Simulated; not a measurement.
SnO2 under a change: x(Pb) = 0.75, 12 atoms, C2/m

Base system: SnO2 in the rutile structure (space group P4_2/mnm, No. 136; a = 4.759 Å, c = 3.200 Å).

The other end (x = 1) is PbO2 in the rutile structure (space group P4_2/mnm, No. 136): 14.11 Å³/atom, gap zero.

Now apply this change: a fraction x = 0.75 of the Sn sites is given to Pb, ordered in a cell of 12 atoms (starting symmetry C2/m) and fully relaxed.

Level of theory: r2SCAN/PAW, spin-orbit coupling left out, earlier PAW set. Settings: 6×6×7 k-points, 0.05 eV Fermi–Dirac smearing, for the changed cell.

```tsv
quantity	base	changed	shift
density	6.91 g/cm³	8.86 g/cm³	+1.957 g/cm³
shortest interatomic distance	2.059 Å	2.075 Å	+0.016 Å
band gap	1.79 eV	zero	–
mixing energy (to 0.01 eV only: unlike meshes or grids)	–	+0.01 eV/atom	–
mean first-shell distances	–	Sn–O 2.077 Å (end compound: two at 2.059 Å, four at 2.065 Å), Pb–O 2.170 Å (end compound: two at 2.167 Å, four at 2.178 Å)	–
```

These are small ordered cells, not random alloys; other orderings at the same x differ. With Pb present, leaving out spin-orbit coupling can change the band edges. Whether these cells are dynamically stable was not tested. The final runs are not spin-polarised. Gaps under 0.05 eV, about the width of the smearing, are given as zero. The zero or small gap of SnPb3O8 and PbO2 can change with the level of theory.
